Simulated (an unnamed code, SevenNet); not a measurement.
For K2PtC2 (P-3m1, No. 164; start mp-976876), the machine-learned potential SevenNet-l3i5 (trained on PBE and PBE+U data) gives:

| Quantity | Result |
|---|---|
| equilibrium lattice constant a | 5.214 Å |
| lattice parameter c | 5.239 Å |

Problem. What does PBEsol (unnamed code, plane waves, PAW) give for the same quantities?

Solution. 
- lattice constant a: 5.099 Å (falls by 2.2 %)
- lattice parameter c: 5.189 Å (falls by 1.0 %)

Changes are worked out from the printed values.

Unless a cell is named, each level is at its own relaxed cell (SevenNet-l3i5 24.67, PBEsol 23.37 Å³/atom).

Levels without +SOC leave out spin–orbit coupling, which shifts energies and cells of such heavy elements.

Caveats: the relaxation could not lower the start's symmetry, so the cell can be a saddle point above a distorted one (SevenNet-l3i5, PBEsol). The unnamed code's density-functional and Hartree–Fock values are scalar-relativistic unless marked +SOC, with PAW data made under PBE.

A start named mp-… is a Materials Project structure, which can be a computed phase never made.
